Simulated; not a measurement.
A computed series for KI: thickness series

Start from KI in the rock salt structure (space group Fm-3m, No. 225; a = 7.1813 Å). Axes: x, y, z lie along the cube axes.

Free-standing slabs (2 atom(s) a layer) normal to the z axis with 15 Å of vacuum; in-plane cell held at bulk.

Level of theory: Kohn–Sham DFT with the PBE functional, run with PAW and 420 eV plane waves, no spin-orbit coupling.

Notes on the quantities. layer's space group: with vacuum; excess energy per area of both faces: slab less bulk energy over the cell's area: twice a surface energy.

```tsv
change	layer's space group	band gap	gap character	excess energy per area of both faces	thickness between the outermost nuclei
base	–	3.86 eV	–	–	–
1 layer	P4/mmm (No. 123)	3.83 eV	indirect, M → Γ	–	–
2 layers	P4/nmm (No. 129)	3.98 eV	direct at Γ	0.16 J/m²	3.71 Å
3 layers	P4/mmm (No. 123)	3.92 eV	direct at Γ	0.17 J/m²	7.24 Å
4 layers	P4/nmm (No. 129)	3.91 eV	direct at Γ	0.17 J/m²	10.86 Å
5 layers	P4/mmm (No. 123)	3.90 eV	direct at Γ	0.17 J/m²	14.44 Å
6 layers	P4/nmm (No. 129)	3.89 eV	direct at Γ	0.17 J/m²	18.04 Å
7 layers	P4/mmm (No. 123)	3.89 eV	direct at Γ	0.17 J/m²	21.63 Å
```

Slab and bulk use different k-meshes, which limits the precision of the excess energy. With I present, leaving out spin-orbit coupling can change the band edges. Stability against distortions was not tested. k-point labels follow each cell's own Brillouin zone.
